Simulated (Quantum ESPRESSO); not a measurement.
Quantum ESPRESSO run on a (100) slab of CaF2 (cut from a parent of space group no. 225; 12 atoms in the cell): self-consistent single point.

Level of theory: LDA (PZ), GBRV 1.5 ultrasoft (LDA) pseudopotentials (plane waves; Quantum ESPRESSO).

The change in words: lattice scaled in the plane by 1.03; ecutwfc: 40 Ry → 24 Ry; ecutrho: 200 Ry → 120 Ry. Reference geometry:
```
CELL_PARAMETERS angstrom
      3.86884     0.00000     0.00000
     -3.86884     3.86884     0.00000
      0.00000     0.00000    19.65310
ATOMIC_POSITIONS crystal
  Ca 0.00000 0.00000 0.46491
  Ca 0.00000 0.50000 0.32458
  Ca 0.00000 0.00000 0.74559
  Ca 0.00000 0.50000 0.60525
  F  0.50000 0.00000 0.25441
  F  0.50000 0.50000 0.25441
  F  0.50000 0.50000 0.39475
  F  0.50000 0.00000 0.39475
  F  0.50000 0.00000 0.53509
  F  0.50000 0.50000 0.53509
  F  0.50000 0.50000 0.67542
  F  0.50000 0.00000 0.67542
```

Reference input (self-consistent single point, DFT, LDA (PZ), plane waves, GBRV 1.5 ultrasoft (LDA) pseudopotentials): ecutwfc = 40 Ry; ecutrho = 200 Ry; occupations = smearing; smearing = mp; degauss = 0.0099958 Ry; potentials = {Ca: ca_lda_v1.uspp.F.UPF, F: f_lda_v1.4.uspp.F.UPF}; K_POINTS = automatic 5 5 1 0 0 0; conv_thr = 1e-08 Ry; mixing_beta = 0.4. This run's input differs from it in these lines:

```diff
@@ -12,4 +12,4 @@
  ntyp = 2
- ecutwfc = 40
- ecutrho = 200
+ ecutwfc = 24
+ ecutrho = 120
  occupations = 'smearing'
@@ -26,4 +26,4 @@
 CELL_PARAMETERS {angstrom}
-   3.8688420000     0.0000000000     0.0000000000
-  -3.8688420000     3.8688420000     0.0000000000
+   3.9849070000     0.0000000000     0.0000000000
+  -3.9849070000     3.9849070000     0.0000000000
    0.0000000000     0.0000000000    19.6531000000
```

Output, abridged:

```
     Self-consistent Calculation

     iteration #  1     ecut=    24.00 Ry     beta= 0.40

     negative rho (up, down):  4.957E-03 0.000E+00

     total energy              =    -687.94213470 Ry
     estimated scf accuracy    <       2.83515997 Ry

     iteration #  2     ecut=    24.00 Ry     beta= 0.40

     negative rho (up, down):  6.860E-03 0.000E+00

     total energy              =    -678.13036875 Ry
     estimated scf accuracy    <     358.52285698 Ry

     iteration #  3     ecut=    24.00 Ry     beta= 0.40

     negative rho (up, down):  5.779E-03 0.000E+00

     total energy              =    -688.92303518 Ry
     estimated scf accuracy    <       0.24557528 Ry

   [... 20 blocks of this kind left out ...]

     iteration # 24     ecut=    24.00 Ry     beta= 0.40

     negative rho (up, down):  6.374E-03 0.000E+00

     total energy              =    -688.89008140 Ry
     estimated scf accuracy    <       0.00000087 Ry

     iteration # 25     ecut=    24.00 Ry     beta= 0.40

     negative rho (up, down):  6.376E-03 0.000E+00
     End of self-consistent calculation

     the Fermi energy is     0.1947 ev

!    total energy              =    -688.89008140 Ry
     estimated scf accuracy    <          5.4E-09 Ry
     smearing contrib. (-TS)   =      -0.00043744 Ry
     internal energy E=F+TS    =    -688.88964396 Ry

     convergence has been achieved in  25 iterations

     negative rho (up, down):  6.376E-03 0.000E+00

     Forces acting on atoms (cartesian axes, Ry/au):

     atom    1 type  1   force =     0.00000000    0.00000000   -0.06422489
     atom    2 type  1   force =     0.00000000    0.00000000   -0.06819561
     atom    3 type  1   force =     0.00000000    0.00000000   -0.07472869
     atom    4 type  1   force =     0.00000000    0.00000000   -0.06269368
     atom    5 type  2   force =     0.00000000    0.00000000    0.03596743
   [... lines left out ...]
     Total force =     0.165591     Total SCF correction =     0.000258
   [... lines left out ...]

     negative rho (up, down):  6.376E-03 0.000E+00
          total   stress  (Ry/bohr**3)                   (kbar)     P=     -336.35
  -0.00227706   0.00000000   0.00000000         -334.97        0.00        0.00
   0.00000000  -0.00227706  -0.00000000            0.00     -334.97       -0.00
   0.00000000  -0.00000000  -0.00230532            0.00       -0.00     -339.12

   JOB DONE.
```

The run converged in 25 iterations. Against the reference run the free energy rises by 1.01 eV/atom and the largest force goes from 1.790 to 1.921 eV/Å. Most of the energy rise, and of the large negative pressure, is an artefact of the cutoff: 24 Ry is too low for these potentials, and the stretch alone would change both far less. The full log also holds: “WARNING: integrated charge=    96.00167959, expected=    96.00000000”. The full log also holds: “WARNING: integrated charge=    96.00109628, expected=    96.00000000”.

The starting cell comes from a database of computed structures (which also holds hypothetical and non-ambient phases and stackings), without a prior relaxation at this level. The slab is cut from that crystal, and its faces are unrelaxed. Its lattice was rescaled in the plane by a random factor within 2.5 % of one. For this run, on top of that: lattice scaled in the plane by 1.03. Spin polarisation is off, though cut faces can carry moments; the slab shows no gap. The two faces of this cut differ, and no dipole correction was used. Forces in this geometry exceed 1 eV/Å.

Cost on one core of a shared machine: roughly 70 s.
